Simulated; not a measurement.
Convergence study of shifted k-point meshes for Ge (Imma, 2 atoms in the cell)

```yaml
crystal:
  lattice:
    - [-2.56677, 2.56677, 1.39322]
    - [2.56677, -2.56677, 1.39322]
    - [2.56677, 2.56677, -1.39322]
  atoms:
    - { symbol: Ge, position: [0.26794, 0.76794, 0.50000] }
    - { symbol: Ge, position: [0.50000, 0.50000, 0.00000] }
```

Method of the run: PBE (plane waves, PAW).

Base settings: basis.ecutwfc = 420 eV; kpoints.mp_grid.grid = 13 13 13; hamiltonian.xc = pbe; hamiltonian.pseudopotentials = {kind: paw} (the program's default PAW files); scf.occupations.method = fermi_dirac; scf.occupations.width = 0.1 eV.

In this ladder: kpoints.mp_grid.shift = 0.5 0.5 0.5.

Only quantities that move along the ladder and can be compared are tabulated.

The starting cell comes from a database of computed structures (which also holds hypothetical and non-ambient phases and stackings), without a prior relaxation at this level. Its lattice was rescaled by up to half a per cent. One atom was moved a little off its site on purpose. In the base run, with a pressure of about 4 GPa the cell is away from its equilibrium volume at this level. The program's pressure includes its estimate of the finite-basis (Pulay) stress.

Steps (kpoints.mp_grid.grid): 2 2 2; 3 3 3; 4 4 4; 5 5 5; 6 6 6; 7 7 7; 8 8 8; 9 9 9; 10 10 10; 11 11 11; 13 13 13; 14 14 14; 16 16 16; 17 17 17; 19 19 19; 21 21 21; 23 23 23; 26 26 26; 29 29 29; 36 36 36; 39 39 39.

**Question.** What is the coarsest kpoints.mp_grid.grid that holds the free energy within 2 meV/atom of the last step, with all finer ones?

**Answer.** 10 10 10; the step before is off by 4.5 meV/atom.

**Question.** What is the coarsest kpoints.mp_grid.grid that holds the pressure within 1 GPa of the last step, with all finer ones?

**Answer.** 3 3 3; the step before is off by 7.8 GPa.

| kpoints.mp_grid.grid | free energy less the last step's (meV/atom) | pressure (GPa) | largest difference of a force vector from the last step's (eV/Å) |
|---|---|---|---|
| 2 2 2 | -902.86 | -3.94 | 0.019 |
| 3 3 3 | 11.35 | 4.06 | 0.026 |
| 4 4 4 | 89.21 | 4.11 | 0.010 |
| 5 5 5 | 4.99 | 4.58 | 0.005 |
| 6 6 6 | 4.72 | 3.70 | 0.006 |
| 7 7 7 | -9.64 | 3.65 | 0.009 |
| 8 8 8 | 0.10 | 4.04 | 0.001 |
| 9 9 9 | 4.49 | 3.69 | 0.005 |
| 10 10 10 | 1.25 | 3.93 | 0.003 |
| 11 11 11 | -0.48 | 3.93 | 0.003 |
| 13 13 13 | -1.06 | 3.82 | 0.003 |
| 14 14 14 | 1.61 | 3.89 | 0.001 |
| 16 16 16 | -0.83 | 3.86 | 0.001 |
| 17 17 17 | -0.57 | 3.84 | 0.001 |
| 19 19 19 | -0.10 | 3.83 | 0.001 |
| 21 21 21 | 0.19 | 3.86 | 0.000 |
| 23 23 23 | -0.15 | 3.85 | 0.000 |
| 26 26 26 | 0.08 | 3.87 | 0.000 |
| 29 29 29 | 0.06 | 3.86 | 0.000 |
| 36 36 36 | 0.04 | 3.86 | 0.000 |
| 39 39 39 | 0.00 | 3.85 | 0.000 |

Two neighbours can agree and both be off: 5 5 5 and 6 6 6 differ by 0.27 meV/atom in the free energy, yet lie about 4.7 meV/atom from the last step.

Keys are those of the program.
